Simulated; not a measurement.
Relaxation of the outer planes of the (110) surface of ScAl3 in its 1x1 cell (cut with top plane 2 Al, bottom plane 2 Al), outermost plane spacing 1.45 Å in the ideal cut (one of several cuts of this face), with 2 Al a cell over the bulk's ratio.

All values below come from PBE (plane waves to 420 eV, PAW).

Set-up: 18 atoms, Al14Sc4, 11.6 Å thick at the start; mesh 9x7x1; 0.1 eV smearing; dipole correction on; all atoms relaxed; symmetry of the start imposed; no spin, no spin-orbit, no U.

```csv
plane,atoms,bulk spacing to the next (Å),relaxed spacing (Å),change (%),rumpling (Å)
1,2 Al,1.452,[?],[?],0.00
2,Sc + Al,1.452,1.528,5.3,0.23 (Al outermost)
```

### Question
Complete the blanks.

### Answer

- 1, relaxed spacing (Å): 1.312
- 1, change (%): -9.6
